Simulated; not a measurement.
BP (F-43m), PBEsol, rigid bands: N_c = 4.14e19 cm⁻³ at 300 K and an electron conductivity mass of 0.329 mₑ.

### Question
For 1e16 electrons per cm³ at 300 K, place the Fermi level, estimate the Seebeck coefficient of a parabolic band with constant τ, and give mobility and conductivity for τ = 10 fs.

### Answer
The level lies k_BT ln(N_c/n) = 0.215 eV below the conduction-band minimum. S ≈ −(k_B/e)[ln(N_c/n) + 5/2] = -933 μV/K, against -929 μV/K from the full bands (mean over directions). μ = eτ/m = 53.5 cm²/(V·s) and σ = neμ = 0.0857 S/cm. τ is assumed, not computed.

Band transport and this doping are assumed; polarons and phonon drag are left out. Spin-orbit coupling is left out.
